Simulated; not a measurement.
Start of a relaxation of an H-capped Sn nanowire along [111], 14 atoms a period besides the caps:

```
CELL_PARAMETERS angstrom
     20.00000     0.00000     0.00000
      0.00000    19.00000     0.00000
      0.00000     0.00000    11.51814
ATOMIC_POSITIONS crystal
  Sn 0.36426 0.50000 0.33333
  Sn 0.36426 0.50000 0.58333
  Sn 0.43213 0.37626 0.66667
  Sn 0.43213 0.37626 0.91667
  Sn 0.43213 0.62374 0.66667
  Sn 0.43213 0.62374 0.91667
  Sn 0.50000 0.50000 0.00000
  Sn 0.50000 0.50000 0.25000
  Sn 0.56787 0.37626 0.33333
  Sn 0.56787 0.37626 0.58333
  Sn 0.56787 0.62374 0.33333
  Sn 0.56787 0.62374 0.58333
  Sn 0.63574 0.50000 0.66667
  Sn 0.63574 0.50000 0.91667
  H  0.32348 0.57434 0.28327
  H  0.32348 0.42566 0.28327
  H  0.28270 0.50000 0.63340
  H  0.39135 0.30191 0.61660
  H  0.35058 0.37626 0.96673
  H  0.47291 0.30191 0.96673
  H  0.39135 0.69809 0.61660
  H  0.35058 0.62374 0.96673
  H  0.47291 0.69809 0.96673
  H  0.64942 0.37626 0.28327
  H  0.52709 0.30191 0.28327
  H  0.60865 0.30191 0.63340
  H  0.64942 0.62374 0.28327
  H  0.52709 0.69809 0.28327
  H  0.60865 0.69809 0.63340
  H  0.71730 0.50000 0.61660
  H  0.67652 0.42566 0.96673
  H  0.67652 0.57434 0.96673
```

Computed with PBE (plane waves to 420 eV, PAW). Mesh 1×1×4. No spin polarisation. Isolated but for its images some 11 Å away. An idealised model, cut from the bulk lattice. Values not marked SOC lack spin–orbit coupling. Fermi–Dirac width 0.02 eV. Atoms and the period are free.

### Question
What does it relax into, and how much energy is released?

### Answer
The free energy falls by 0.142 eV a period.

```
CELL_PARAMETERS angstrom
     20.00000     0.00000     0.00000
      0.00000    19.00000     0.00000
      0.00000     0.00000    11.50425
ATOMIC_POSITIONS crystal
  Sn 0.36736 0.50000 0.33598
  Sn 0.36734 0.50000 0.58214
  Sn 0.43367 0.37907 0.66786
  Sn 0.43368 0.37908 0.91402
  Sn 0.43367 0.62093 0.66786
  Sn 0.43368 0.62092 0.91402
  Sn 0.50000 0.50000 0.00082
  Sn 0.50000 0.50000 0.24918
  Sn 0.56632 0.37908 0.33598
  Sn 0.56633 0.37907 0.58214
  Sn 0.56632 0.62092 0.33598
  Sn 0.56633 0.62093 0.58214
  Sn 0.63266 0.50000 0.66786
  Sn 0.63264 0.50000 0.91402
  H  0.32500 0.57313 0.28443
  H  0.32500 0.42687 0.28443
  H  0.28550 0.50000 0.63301
  H  0.39275 0.30446 0.61698
  H  0.35234 0.37703 0.96557
  H  0.47266 0.30390 0.96557
  H  0.39275 0.69554 0.61698
  H  0.35234 0.62297 0.96557
  H  0.47266 0.69610 0.96557
  H  0.64766 0.37703 0.28443
  H  0.52734 0.30390 0.28443
  H  0.60725 0.30446 0.63302
  H  0.64766 0.62297 0.28443
  H  0.52734 0.69610 0.28443
  H  0.60725 0.69554 0.63302
  H  0.71450 0.50000 0.61699
  H  0.67500 0.42687 0.96557
  H  0.67500 0.57313 0.96557
```
